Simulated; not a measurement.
Base system: HfPbO$_{3}$ in the cubic perovskite structure (space group Pm-3m, No. 221; a = 4.1189 Å; a cell from a computed database, its experimental status unchecked). Axes: x, y, z lie along the cube axes.

One thing is altered: a pure shear with ε_xy = ε_yx = 0.0029, atoms relaxed at fixed cell.

Levels (PAW): PBEsol (420 eV, no SOC); r2SCAN (500 eV, spin-orbit coupling left out); HSE06 (420 eV, scalar-relativistic without spin-orbit coupling).

At the geometry relaxed with PBEsol, these levels gave the following band gaps, in shuffled order: (a) 2.37 eV, (b) 3.50 eV, (c) 2.92 eV.

Problem. Match each gap to its level.

Solution. (a) PBEsol; (b) HSE06; (c) r2SCAN.

Single points use the geometry relaxed with PBEsol. HSE06 gaps are upper bounds (no full band path). With Hf and Pb present, leaving out spin-orbit coupling can change the band edges. The cells carry an imposed strain or load. Stability against distortions was not tested. Many cubic perovskites are stable only at high temperature; tilts and polar distortions were not tested.
